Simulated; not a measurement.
Bi, response to strain

Start from Bi (space group R-3m, No. 166; a = 4.472 Å, c = 11.265 Å (hexagonal axes); relaxed with 0.1 eV smearing). Axes: x lies along a and z along c of the hexagonal cell.

Strains are applied to the cell and any free atomic positions relax; under biaxial strain the out-of-plane vector relaxes too.

All numbers come from Kohn–Sham DFT with the PBEsol-D3(BJ) functional, run with PAW and 420 eV plane waves, no spin-orbit coupling.

Notes on the quantities. pressure: mean of the normal stresses, compression positive; energy relative to the base: free energy F.

```csv
change,pressure,energy relative to the base,shortest interatomic distance
base,0.0 GPa,0 meV/atom,3.067 Å
"biaxial strain −4.80 %, plane normal [001], relaxed out of plane",1.1 GPa,+22 meV/atom,3.075 Å
"biaxial strain −3.28 %, plane normal [001], relaxed out of plane",1.0 GPa,+12 meV/atom,3.058 Å
"biaxial strain +3.97 %, plane normal [001], relaxed out of plane",-0.5 GPa,+15 meV/atom,3.187 Å
uniaxial strain ε_xx = −2.77 %,1.5 GPa,+6.3 meV/atom,3.035 Å
uniaxial strain ε_yy = +1.99 %,-1.0 GPa,+3.1 meV/atom,3.063 Å
uniaxial strain ε_zz = −4.40 %,2.2 GPa,+12 meV/atom,3.066 Å
uniaxial strain ε_zz = +2.54 %,-1.0 GPa,[?],3.068 Å
tensor shear ε_xz = −0.35 %,0.0 GPa,+0.1 meV/atom,3.057 Å
tensor shear ε_yz = +1.61 %,0.1 GPa,+2.3 meV/atom,3.028 Å
```

Question: What belongs in the blanks?

Answer: 
- uniaxial strain ε_zz = +2.54 %, energy relative to the base: +3.4 meV/atom

Stability against distortions was not tested.
